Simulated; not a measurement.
Consider Al-vacancy pair (Al on one host Zr site, one Zr site vacant) in rock-salt ZrN, neutral cell. The step: the Al atom itself jumps into the vacancy (Al-vacancy distance between ideal sites 3.25 Å throughout); the atom moves 2.74 Å along (0.00, 0.42, 0.42) of the unit cell; the moving atom starts with neighbours 2 N at 2.01, 2 N at 2.15, 2 N at 2.42 Å and ends with 2 N at 2.01, 2 N at 2.15, 2 N at 2.42 Å. A PBE band (plane-wave PAW, a 2×2×2 k-point mesh shifted by half a step, 64 host sites, 32 SCF runs with any check of the saddle's order, static, no finite-size correction) gives a forward barrier of 1.21 eV. The saddle point's order was not checked, and it lies on a symmetry element of the cell, where a band can be held. Forms of the defect that were not tried may lie lower.

Single points at the band's start and saddle point can refine it. Rough cost of one point, in units of the band's mean SCF on the same machine:

```
Level                                                          Cost of one point
-------------------------------------------------------------  -----------------
PBE, a 3×3×3 k-point mesh shifted by half a step                         about 3
r2SCAN at 500 eV, a 2×2×2 k-point mesh shifted by half a step            about 2
```

Which of these move the barrier by more than 0.1 eV, and how far does each move it?

PBE, a 3×3×3 k-point mesh shifted by half a step: +0.23 eV; r2SCAN at 500 eV, a 2×2×2 k-point mesh shifted by half a step: -0.12 eV. Each functional is compared with PBE at the same k-points.

The program is a quantum-chemistry and plane-wave code.
